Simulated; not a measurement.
A set of cells, compared by their Bader charge of Cu.

Cell A: Cu(BN)8 (Cm), 17 atoms in the cell; this is a structure built by hand that this text hasn't matched to a measured one; metallic (partly filled levels) with PBE; spin state with PBE: run without spin, k-point mesh 8×8×5 on the run's own vectors.
```yaml
crystal:
  lattice:
    - [4.35125, -2.51220, -0.00398]
    - [-4.35125, -2.51220, 0.00398]
    - [0.00644, 0.00000, -7.82627]
  atoms:
    - { symbol: B, position: [0.00893, 0.99107, 0.97156] }
    - { symbol: N, position: [0.67584, 0.82451, 0.97074] }
    - { symbol: N, position: [0.00981, 0.99019, 0.55340] }
    - { symbol: B, position: [0.67597, 0.82329, 0.55719] }
    - { symbol: B, position: [0.50748, 0.49252, 0.97217] }
    - { symbol: N, position: [0.17549, 0.32416, 0.97074] }
    - { symbol: N, position: [0.50873, 0.49127, 0.55799] }
    - { symbol: B, position: [0.17671, 0.32403, 0.55719] }
    - { symbol: B, position: [0.50747, 0.98817, 0.97230] }
    - { symbol: N, position: [0.17548, 0.82452, 0.97074] }
    - { symbol: N, position: [0.50873, 0.98805, 0.55801] }
    - { symbol: B, position: [0.17673, 0.82327, 0.55719] }
    - { symbol: B, position: [0.01183, 0.49253, 0.97230] }
    - { symbol: N, position: [0.67558, 0.32442, 0.97580] }
    - { symbol: N, position: [0.01195, 0.49127, 0.55801] }
    - { symbol: B, position: [0.67651, 0.32349, 0.53788] }
    - { symbol: Cu, position: [0.67619, 0.32381, 0.25475] }
```

Cell B: Cu(BN)3 (Amm2), 14 atoms in the cell; this is a structure built by hand that this text hasn't matched to a measured one; metallic (partly filled levels) with PBE; spin state with PBE: run without spin, k-point mesh 10×10×6 on the run's own vectors.
```
CELL_PARAMETERS angstrom
      0.00000     3.76726     2.17529
      0.00000    -3.76726     2.17529
      9.61937     0.00000     0.00000
ATOMIC_POSITIONS crystal
  B  0.05151 0.05151 0.00000
  N  0.05571 0.72238 0.00000
  N  0.02967 0.02967 0.50000
  B  0.03124 0.69821 0.50000
  B  0.38904 0.72658 0.00000
  N  0.38904 0.38904 0.00000
  N  0.36458 0.69943 0.50000
  B  0.36431 0.36431 0.50000
  B  0.72658 0.38904 0.00000
  N  0.72238 0.05571 0.00000
  N  0.69943 0.36458 0.50000
  B  0.69821 0.03124 0.50000
  Cu 0.38916 0.38916 0.24018
  Cu 0.38916 0.38916 0.75982
```

Plane-wave PAW calculations with the program, its default PAW set, cutoff 420 eV, 500 eV for r2SCAN. The structures are at rest with PBE+D3(BJ); other levels are single points on them. HSE06 runs on coarser k-point meshes. Some cells are metallic or hold partly filled levels, where a hybrid on a coarse mesh is less sure. Neutral cells; Fermi-Dirac smearing of at most 0.05 eV in the solids, energies taken to zero width. The lattices are those relaxed with PBE+D3(BJ), so at other levels the solids can be strained, which adds to the spread. Larger cells are relaxed on a coarser mesh till forces fall under 0.03 eV/Å, which some starts already meet. No structure search was made; lower ones may exist. The d electrons get no Hubbard U. A dispersion term ran beside these levels; it doesn't touch the electrons. Electrons of density maxima off the nuclei are shared among the atoms. Mean over the atoms, with the range where they differ; positive means electrons lost.

Predict the Bader charge of Cu (e) of each cell with PBE.


```tsv
cell	PBE
A	0.19
B	0.09
```

With PBE the value of A exceeds that of B by 0.1 e.

Does the picture change with the functional?


| cell | r2SCAN | HSE06 |
|---|---|---|
| A | 0.19 | 0.20 |
| B | 0.10 | 0.10 |

With r2SCAN the value of A exceeds that of B by 0.09 e. With HSE06 the value of A exceeds that of B by 0.1 e.
